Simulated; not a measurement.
This concerns the energy of the reaction as written. Reaction: 1/2 cell B + La (P6₃/mmc) → cell A. Negative: the products are lower in energy.

Cell A: a slab of composition La2Al14 built on Al (fcc, Fm-3m) (111), with 14 atoms on that crystal's sites, 16 atoms, oblique cell of 5.71 × 2.86 Å (14.1 Å²), symmetry P2/m within 0.02 Å, 19.1 Å thick under 16 Å of vacuum, in-plane vectors held at the crystal's; planes from bottom to top: La | Al × 2 | Al2 × 5 | Al × 2 | La; foreign atoms: two times La bound to 2 Al at 3.08 Å; spin state with PBE: run without spin, k-point mesh 9×18×1.
```yaml
crystal:
  lattice:
    - [5.71423, 0.00000, 0.00000]
    - [1.42856, 2.47433, 0.00000]
    - [0.00000, 0.00000, 35.42114]
  atoms:
    - { symbol: Al, position: [0.05486, 0.94514, 0.30744] }
    - { symbol: Al, position: [0.17381, 0.32619, 0.37126] }
    - { symbol: Al, position: [0.83374, 0.66626, 0.43333] }
    - { symbol: Al, position: [0.00000, 0.00000, 0.50000] }
    - { symbol: Al, position: [0.16626, 0.33374, 0.56667] }
    - { symbol: Al, position: [0.82619, 0.67381, 0.62874] }
    - { symbol: Al, position: [0.94514, 0.05486, 0.69256] }
    - { symbol: Al, position: [0.56089, 0.93911, 0.29393] }
    - { symbol: Al, position: [0.66204, 0.33796, 0.36518] }
    - { symbol: Al, position: [0.33892, 0.66108, 0.43476] }
    - { symbol: Al, position: [0.50000, 0.00000, 0.50000] }
    - { symbol: Al, position: [0.66108, 0.33892, 0.56524] }
    - { symbol: Al, position: [0.33796, 0.66204, 0.63482] }
    - { symbol: Al, position: [0.43911, 0.06089, 0.70607] }
    - { symbol: La, position: [0.92532, 0.57468, 0.76946] }
    - { symbol: La, position: [0.07468, 0.42532, 0.23054] }
```

Cell B: a slab of Al (fcc, Fm-3m) cut along (111), 30 atoms, hexagonal cell of 5.71 Å (28.3 Å²), symmetry P-3m1 within 0.02 Å, 18.9 Å thick under 17 Å of vacuum, in-plane vectors held at the crystal's; planes from bottom to top: La | Al | Al3 | Al4 × 5 | Al3 | Al | La; Al missing from the crystal's sites; added, foreign or displaced atoms, above the top plane and below the bottom plane: two times Al bound to 6 Al at 3.04 Å; two times La bound to 3 Al at 3.02 Å; spin state with PBE: run without spin, k-point mesh 9×9×1.
```xyz
30
Lattice="5.7142 0.0000 0.0000 2.8571 4.9487 0.0000 0.0000 0.0000 35.4211" Properties=species:S:1:pos:R:3 pbc="T T T"
Al     0.0171     0.0098    10.7774
Al     1.4286     0.8248    13.0473
Al     5.7186     1.6470    15.3874
Al     0.0000     0.0000    17.7106
Al     1.4286     0.8248    20.0695
Al     5.6860     1.6658    22.3683
Al    -0.0171    -0.0098    24.6438
Al     1.4286     2.4546    10.7774
Al     2.8853     3.2828    13.0529
Al     7.1428     4.1239    15.3516
Al     1.4286     2.4743    17.7106
Al     2.8527     3.3017    20.0337
Al     7.1428     4.1239    22.3738
Al     1.4286     2.4940    24.6438
Al     2.8401     0.0098    10.7774
Al     4.2857     0.8573    13.0529
Al     2.8527     1.6470    15.3874
Al     2.8571     0.0000    17.7106
Al     4.2857     0.8197    20.0337
Al     2.8853     1.6658    22.3683
Al     2.8742    -0.0098    24.6438
Al     4.2857     2.4743     9.7447
Al     5.6860     3.2828    13.0529
Al     4.2857     4.1290    15.3874
Al     4.2857     2.4743    17.7106
Al     5.7186     3.3017    20.0337
Al     4.2857     4.0913    22.3683
Al     4.2857     2.4743    25.6765
La     1.4286     0.8248    27.1589
La     7.1428     4.1239     8.2623
```

Reference: La (P6₃/mmc), 4 atoms in the cell, k-point mesh 18×18×6 on the run's own vectors. Conventional cell: a = 3.769 Å, b = 3.769 Å, c = 12.113 Å, α = 90.00°, β = 90.00°, γ = 120.00°.

Plane-wave PAW calculations with the program, its PAW set soft_1, cutoff 420 eV, 500 eV for r2SCAN. The structures are at rest with PBE, within the held lattices; other levels are single points on them. Neutral cells; Fermi-Dirac smearing of at most 0.10 eV in the solids, energies taken to zero width. The lattices are those relaxed with PBE or held as stated, so at other levels the solids can be strained, which adds to the spread. Larger cells are relaxed from a start prepared with the learned potential CHGNet till forces fall under 0.03 eV/Å, which some starts already meet. A dispersion term (D3(BJ), or D4 for r2SCAN) was computed beside these levels and is taken off wherever the name lacks it. Space groups of crystals are read within 0.01 Å. Static lattices, no vibrational contributions. The structures are the rest points that the relaxations reached, not proven lowest. Spin-orbit coupling is left out. Values are for these cell sizes. Cell A has symmetry P2/m within 0.02 Å and got no random move, so less symmetric positions, which may lie lower, weren't tried. Cell B has symmetry P-3m1 within 0.02 Å and got no random move, so less symmetric positions, which may lie lower, weren't tried.

Problem. Predict the value from r2SCAN.

Solution. 0.48 eV, for 1/2 cell B + La (P6₃/mmc) → cell A.

Problem. List the value at the remaining levels and say how far they part.

Solution. 
| Functional | value (eV) | less r2SCAN |
|---|---|---|
| PBE | 0.55 | 0.07 |

The levels shown span 0.07 eV, from r2SCAN (0.48) to PBE (0.55).
